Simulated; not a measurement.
## Response to strain in Lu

The parent structure is Lu in the hcp (Mg type) structure (space group P6_3/mmc, No. 194; relaxed with 0.1 eV smearing).

```
Lu
1.0
    3.44317     0.00000     0.00000
   -1.72159     2.98188     0.00000
    0.00000     0.00000     5.36685
Lu
2
Direct
  0.66667   0.33333   0.75000
  0.33333   0.66667   0.25000
```

Cartesian axes are those of the cell as printed.

Strains are applied to the cell and any free atomic positions relax; under biaxial strain the out-of-plane vector relaxes too.

All numbers come from PBEsol, no SOC.

Notes on the quantities. pressure: mean of the normal stresses, compression positive.

```json
[
 {"case": "base", "pressure": "0.0 GPa", "volume per atom": "27.55 Å³"},
 {"case": "biaxial strain −3.00 %, plane normal [001], relaxed out of plane", "pressure": "2.4 GPa", "volume per atom": "26.34 Å³"},
 {"case": "biaxial strain −2.50 %, plane normal [001], relaxed out of plane", "pressure": "2.0 GPa", "volume per atom": "26.53 Å³"},
 {"case": "biaxial strain −2.00 %, plane normal [001], relaxed out of plane", "pressure": "1.6 GPa", "volume per atom": "26.73 Å³"},
 {"case": "biaxial strain −1.50 %, plane normal [001], relaxed out of plane", "pressure": "1.2 GPa", "volume per atom": "26.93 Å³"},
 {"case": "biaxial strain −1.00 %, plane normal [001], relaxed out of plane", "pressure": "0.8 GPa", "volume per atom": "27.14 Å³"},
 {"case": "biaxial strain −0.50 %, plane normal [001], relaxed out of plane", "pressure": "0.4 GPa", "volume per atom": "27.34 Å³"},
 {"case": "biaxial strain +1.00 %, plane normal [001], relaxed out of plane", "pressure": "-0.7 GPa", "volume per atom": "27.98 Å³"},
 {"case": "biaxial strain +1.50 %, plane normal [001], relaxed out of plane", "pressure": "[?]", "volume per atom": "[?]"},
 {"case": "biaxial strain +2.50 %, plane normal [001], relaxed out of plane", "pressure": "-1.8 GPa", "volume per atom": "28.63 Å³"}
]
```

Task: Complete the table.

Result: 
- biaxial strain +1.50 %, plane normal [001], relaxed out of plane, pressure: -1.1 GPa
- biaxial strain +1.50 %, plane normal [001], relaxed out of plane, volume per atom: 28.19 Å³

Whether these cells are dynamically stable was not tested.
